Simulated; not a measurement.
## A computed series for TiAl: response to strain

Consider TiAl (space group P4/mmm, No. 123; relaxed with 0.1 eV smearing).

```
TiAl
1.0
    2.82388     0.00000     0.00000
    0.00000     2.82388     0.00000
    0.00000     0.00000     4.07463
Al Ti
1 1
Direct
  0.50000   0.50000   0.50000
  0.00000   0.00000   0.00000
```

Cartesian axes are those of the cell as printed.

Strains are applied to the cell and any free atomic positions relax; under biaxial strain the out-of-plane vector relaxes too.

The values are results of PBE, no SOC, earlier PAW set, not measurements.

Notes on the quantities. pressure: mean of the normal stresses, compression positive.

```json
[
 {"case": "base", "pressure": "0.0 GPa", "shortest interatomic distance": "2.824 Å", "space group": "P4/mmm (No. 123)"},
 {"case": "biaxial strain −4.36 %, plane normal [001], relaxed out of plane", "pressure": "5.8 GPa", "shortest interatomic distance": "2.701 Å", "space group": "P4/mmm (No. 123)"},
 {"case": "biaxial strain −2.66 %, plane normal [001], relaxed out of plane", "pressure": "3.4 GPa", "shortest interatomic distance": "2.749 Å", "space group": "P4/mmm (No. 123)"},
 {"case": "biaxial strain −0.72 %, plane normal [001], relaxed out of plane", "pressure": "0.8 GPa", "shortest interatomic distance": "2.804 Å", "space group": "P4/mmm (No. 123)"},
 {"case": "biaxial strain +1.75 %, plane normal [001], relaxed out of plane", "pressure": "-1.8 GPa", "shortest interatomic distance": "2.851 Å", "space group": "P4/mmm (No. 123)"},
 {"case": "biaxial strain +2.58 %, plane normal [001], relaxed out of plane", "pressure": "-2.5 GPa", "shortest interatomic distance": "2.849 Å", "space group": "P4/mmm (No. 123)"},
 {"case": "biaxial strain +3.37 %, plane normal [001], relaxed out of plane", "pressure": "-3.0 GPa", "shortest interatomic distance": "2.846 Å", "space group": "P4/mmm (No. 123)"},
 {"case": "isotropic strain +1.07 %", "pressure": "-3.4 GPa", "shortest interatomic distance": "2.854 Å", "space group": "P4/mmm (No. 123)"},
 {"case": "uniaxial strain ε_xx = +0.94 %", "pressure": "-1.0 GPa", "shortest interatomic distance": "2.824 Å", "space group": "Pmmm (No. 47)"},
 {"case": "tensor shear ε_yz = −3.64 %", "pressure": "0.8 GPa", "shortest interatomic distance": "2.780 Å", "space group": "P2/m (No. 10)"}
]
```

Whether these cells are dynamically stable was not tested. All final runs are without spin polarisation.
